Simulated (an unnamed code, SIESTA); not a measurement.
A SIESTA input for a self-consistent single point of WSi2 (P1, 3 atoms in the cell) (DFT, GGA PBE, numerical atomic orbitals DZP, PseudoDojo PBE standard norm-conserving potentials (rewritten from UPF to PSML)):

```
# files in the folder: Si.psml W.psml (PseudoDojo PBE standard)
SystemName  WSi2
SystemLabel wsi2

NumberOfAtoms                3
NumberOfSpecies              2
%block ChemicalSpeciesLabel
  1 14 Si
  2 74 W
%endblock ChemicalSpeciesLabel
LatticeConstant              1.0 Bohr
%block LatticeVectors
    -3.033010430    3.033010430    7.398277778
     3.033010430   -3.033010430    7.398277778
     3.033010430    3.033010430   -7.398277778
%endblock LatticeVectors
AtomicCoordinatesFormat      ScaledCartesian
%block AtomicCoordinatesAndAtomicSpecies
    -0.029368640   -0.099388719    9.820880828  1
    -0.051570276    0.043684449    4.984523068  1
     0.080932850    0.055704270   -0.008848340  2
%endblock AtomicCoordinatesAndAtomicSpecies

XC.functional                GGA
XC.authors                   PBE
PAO.BasisSize                DZP
PAO.EnergyShift              0.01 Ry
MeshCutoff                   400 Ry
%block kgrid.MonkhorstPack
   10   0   0  0.0
    0  10   0  0.0
    0   0  10  0.0
%endblock kgrid.MonkhorstPack
OccupationFunction           FD
ElectronicTemperature        1160.45 K

MaxSCFIterations             150
SCF.Mixer.Method             Broyden
SCF.Mixer.Weight             0.1
SCF.Mixer.History            6
SCF.DM.Tolerance             1.0E-05
Diag.ParallelOverK           true
WriteForces                  true
```

Problem. Write the same calculation as an input for the unnamed code.

Solution. One input that does it (others would too):

Unnamed-code input:
```yaml
crystal:
  lattice:
    - [-1.605000, 1.605000, 3.915000]
    - [1.605000, -1.605000, 3.915000]
    - [1.605000, 1.605000, -3.915000]
  atoms:
    - { symbol: Si, position_ang: [-0.015541, -0.052594, 5.196986] }
    - { symbol: Si, position_ang: [-0.027290, 0.023117, 2.637696] }
    - { symbol: W, position_ang: [0.042828, 0.029477, -0.004682] }
kpoints:
  mp_grid:
    grid: [10, 10, 10]
hamiltonian:
  xc: pbe
  pseudopotentials:
    kind: paw
scf:
  occupations:
    method: fermi_dirac
    width: 0.0073 Ry
output:
  forces: true
  eigenvalues: true
  stress: true
```

Basis settings and potentials, where a program has them, do not carry over. This input uses DFT, PBE, plane waves, default PAW files. The width in Ry is rounded to four decimals.

The starting cell has typed, rounded lattice constants, without a prior relaxation at this level. For this run, on top of that: atoms moved at random.
